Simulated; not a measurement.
Output of an unnamed-code run (abridged):

```
WARN the atoms were moved onto the symmetric positions of the space group found under crystal.symmetry.tolerance 1.0e-5 (fractional …
WARN basis.ecutwfc = 420 eV, the default
WARN dft: RAYON_NUM_THREADS=1 ignored (pool sized by the plan → 1); use --threads N
Pseudopotentials: kind: paw
Pseudopotential: Zr, paw, valence charge 12
Pseudopotential: V, paw, valence charge 13
Pseudopotential: Cr, paw, valence charge 14
Crystal: 6 atoms, lattice volume = 97.630 Å³
Basis set: ecut = 420 eV, 1945 PW (Γ), exchange–correlation on 72×72×72 points (8 copies of the dense FFT grid, shifted against one another)
Bands: 47, of which v1, the nominal top of the filled ones, is band 39 counted from 1 (38 counted from 0)
Symmetry: 8 space group operations
Space group: Imma (ITA 74), of the structure as read, at distance tolerance 4.6e-5 Å
k-points: 27 of 125
PAW frozen core: Zr, regenerated for the run's functional, and the local potential with it
PAW frozen core: V, regenerated for the run's functional, and the local potential with it
PAW frozen core: Cr, regenerated for the run's functional, and the local potential with it
Initial density: superposition of atomic densities (chi_scale 0.1, normalization cell, long waves kept (reshape's long-wave potential 0.00 eV rms))
Initial wavefunctions: pseudopotential atomic-orbital guess
Eigensolver: davidson
Functional: x = pbesol(κ = 0.804, μ = 0.12345679012345678), c = pbesol(β = 0.046)
SCF iter   1: F=—  HF=-20742.164223 eV  |F-HF|=—  |Δ(HF+E_count)|=         —  Δρ=3.23e-1  dr2=1.65e2  ethr=3.10e-3  ⟨swp⟩=6.0  Hψ=4474  notcnv=0
all-band conjugate gradients solve this SCF's bands
preconditioner: auto → Kerker (q_TF=auto, 2.628 Å⁻¹)
SCF iter   2: F=—  HF=-20727.213996 eV  |F-HF|=—  |Δ(HF+E_count)|=    1.50e1  Δρ=1.03e-1  dr2=1.28e1  ethr=3.10e-3  ⟨swp⟩=5.6  Hψ=3778  notcnv=0  defer=67
SCF iter   3: F=—  HF=-20726.479970 eV  |F-HF|=—  |Δ(HF+E_count)|=   7.34e-1  Δρ=4.53e-2  dr2=2.78e0  ethr=3.10e-3  ⟨swp⟩=4.9  Hψ=3112  notcnv=0  defer=50
SCF iter   4: F=—  HF=-20726.384891 eV  |F-HF|=—  |Δ(HF+E_count)|=   9.51e-2  Δρ=4.89e-2  dr2=3.21e0  ethr=3.10e-3  ⟨swp⟩=3.9  Hψ=2235  notcnv=0  defer=50
SCF iter   5: F=—  HF=-20726.276505 eV  |F-HF|=—  |Δ(HF+E_count)|=   1.08e-1  Δρ=2.81e-2  dr2=1.08e0  ethr=3.10e-3  ⟨swp⟩=2.3  Hψ=1529  notcnv=0  defer=48
SCF iter   6: F=—  HF=-20726.223277 eV  |F-HF|=—  |Δ(HF+E_count)|=   5.32e-2  Δρ=2.71e-3  dr2=7.45e-3  ethr=1.38e-3  ⟨swp⟩=2.8  Hψ=1555  notcnv=0  defer=48
SCF iter   7: F=—  HF=-20726.225426 eV  |F-HF|=—  |Δ(HF+E_count)|=   2.15e-3  Δρ=1.52e-3  dr2=2.98e-3  ethr=9.55e-6  ⟨swp⟩=2.1  Hψ=1626  notcnv=0  defer=47
SCF iter   8: F=—  HF=-20726.225242 eV  |F-HF|=—  |Δ(HF+E_count)|=   1.85e-4  Δρ=6.24e-4  dr2=4.98e-4  ethr=3.82e-6  ⟨swp⟩=1.1  Hψ=1225  notcnv=0  defer=47
SCF iter   9: F=—  HF=-20726.225214 eV  |F-HF|=—  |Δ(HF+E_count)|=   2.83e-5  Δρ=6.25e-5  dr2=3.87e-6  ethr=6.39e-7  ⟨swp⟩=2.0  Hψ=1450  notcnv=0  defer=47
SCF iter  10: F=—  HF=-20726.225214 eV  |F-HF|=—  |Δ(HF+E_count)|=   6.80e-7  Δρ=1.09e-5  dr2=1.41e-7  ethr=4.96e-9  ⟨swp⟩=2.0  Hψ=1639  notcnv=0  defer=47
SCF iter  11: F=-20726.225214 eV  HF=-20726.225214 eV  |F-HF|=3.47e-8  |Δ(HF+E_count)|=   9.73e-9  Δρ=5.80e-6  dr2=3.62e-8  ethr=1.28e-10  ⟨swp⟩=12.0  Hψ=5883  notcnv=0
SCF 1 converged in 11 iterations: F = -20726.225214 eV  dr2 = 3.62e-8
SCF converged after 11 iterations
Free energy (F): -20726.225214 eV
Harris-Foulkes:  -20726.225214 eV  (|F-HF|=3.47e-8)
Internal energy: -20726.181423 eV  (E = F + TS)
E sigma→0 (E₀):  -20726.203318 eV
Entropy (-TS):   -0.043791 eV (-7.299 meV/atom)
Fermi energy:    15.210028 eV
--- Per-component energies (eV) ---
  E_band       = -851.890627
  E_kinetic    = 1824.488633
  E_local      = -6203.297795  (includes V_loc(G=0)·N_el)
  E_nonlocal   = 404.909152
  E_hartree    = 2610.120196
  E_xc         = -764.719025
  E_vxc        = -947.489982  (∫ρ·V_xc dr)
  E_paw        = -10397.452421  (= ΣΔE_a)
  E_vpaw       = -1150.736645  (= ΣTr[D̂ρ^β])
  E_aug_tail   = 0.003243  (compensation charges beyond the density's cutoff)
  E_ewald      = -8201.184207
  E_core_change = 0.950800  (= ΣΔE_core)
  E_smearing   = -0.043791  (= −TS)
  E_closure    = -0.000000  (closes the sum)
  Σ components = -20726.225214   (vs F -20726.225214, Δ=0.00e0)
--- Forces (eV/Å), atoms counted from 1 ---
  atom   1  Zr     0.00000000     0.00000000     0.00985749
  atom   2  Zr    -0.00000000    -0.00000000    -0.00985749
  atom   3  V     -0.00000000    -0.00000000     0.00000000
  atom   4  V     -0.00000000    -0.00000000    -0.00000000
  atom   5  Cr    -0.00000000    -0.00000000     0.00000000
  atom   6  Cr     0.00000000    -0.00000000     0.00000000
  max |Σ_I F_I| component: 4.76e-28 eV/Å
--- Stress (GPa, compression-positive) ---
       -9.121183      -0.000000      -0.000000
       -0.000000     -10.300147       0.000000
       -0.000000       0.000000      -9.729458
  P = ⅓ Tr σ = -9.7169 GPa (-97.169 kbar)
  The stress holds the Pulay correction. Without it, at fixed plane waves, as pw.x and ABINIT print it: P = -9.7691 GPa
--- Band table (eV; the first three rows and the last of 27) ---
  k-point 0: bands = ["-55.5782", "-55.5014", "-48.2008", "-48.1398", "-32.6497", "-32.5381", "-27.3234", "-27.0365", "-27.0249", "-26.9642", "-26.9563", "-26.7626", "-22.3478", "-22.1686", "-22.1307", "-22.1169", "-22.0963", "-21.8753", "-10.8952", [...]
  k-point 1: bands = ["-55.5709", "-55.5088", "-48.1951", "-48.1457", "-32.6397", "-32.5489", "-27.2703", "-27.0277", "-27.0171", "-26.9693", "-26.9619", "-26.8162", "-22.3069", "-22.1640", "-22.1301", "-22.1228", "-22.1035", "-21.9219", "-10.8970", [...]
  k-point 2: bands = ["-55.5517", "-55.5280", "-48.1801", "-48.1612", "-32.6124", "-32.5775", "-27.1309", "-27.0065", "-26.9991", "-26.9850", "-26.9769", "-26.9552", "-22.1996", "-22.1537", "-22.1403", "-22.1219", "-22.1170", "-22.0385", "-10.9162", [...]
  k-point 26: bands = ["-55.5706", "-55.5088", "-48.2018", "-48.1399", "-32.5985", "-32.5916", "-27.2612", "-27.0150", "-27.0109", "-26.9658", "-26.9601", "-26.8166", "-22.3578", "-22.1787", "-22.1559", "-22.1219", "-22.1040", "-21.8787", [...]
```

The structure:

```xyz
6
Lattice="-2.5025 2.6723 3.6498 2.5025 -2.6723 3.6498 2.5025 2.6723 -3.6498" Properties=species:S:1:pos:R:3 pbc="T T T"
Zr     2.5025    -1.3361     2.7555
Zr     0.0000     4.0084     0.8943
V      0.0000     0.0000     3.6498
V      2.5025     0.0000     0.0000
Cr     1.2513     1.3361     1.8249
Cr    -1.2513     1.3361     1.8249
```

Task: Write an input that gives this output.

Result: Other spellings and defaults could give the same log, and not every line can be read from it. The input that was run (DFT, PBEsol, plane waves, PAW files made with PBE):

Unnamed-code input:
```yaml
# ZrVCr
crystal:
  lattice:
    - [-2.502524, 2.672253, 3.649800]
    - [2.502524, -2.672253, 3.649800]
    - [2.502524, 2.672253, -3.649800]
  atoms:
    - { symbol: Zr, position_ang: [2.502524, -1.336127, 2.755453] }
    - { symbol: Zr, position_ang: [0.000000, 4.008380, 0.894347] }
    - { symbol: V, position_ang: [0.000000, 0.000000, 3.649800] }
    - { symbol: V, position_ang: [2.502524, 0.000000, 0.000000] }
    - { symbol: Cr, position_ang: [1.251262, 1.336126, 1.824900] }
    - { symbol: Cr, position_ang: [-1.251262, 1.336126, 1.824900] }
kpoints:
  mp_grid: { grid: [5, 5, 5] }
hamiltonian:
  xc: pbesol
  pseudopotentials: { paw: { folder: ./paw }, kind: paw }
scf:
  occupations: { method: gaussian, width: 0.1 }
output:
  forces: true
  eigenvalues: true
  stress: true
```

The starting cell comes from a database of computed structures (which also holds hypothetical and non-ambient phases and stackings), without a prior relaxation at this level. Its lattice was rescaled by a random factor within 2.5 % of one. Spin polarisation is off. With a pressure of about -10 GPa the cell is away from its equilibrium volume at this level. The unnamed code's pressure includes its estimate of the finite-basis (Pulay) stress.

The unnamed code is a quantum-chemistry and plane-wave program.
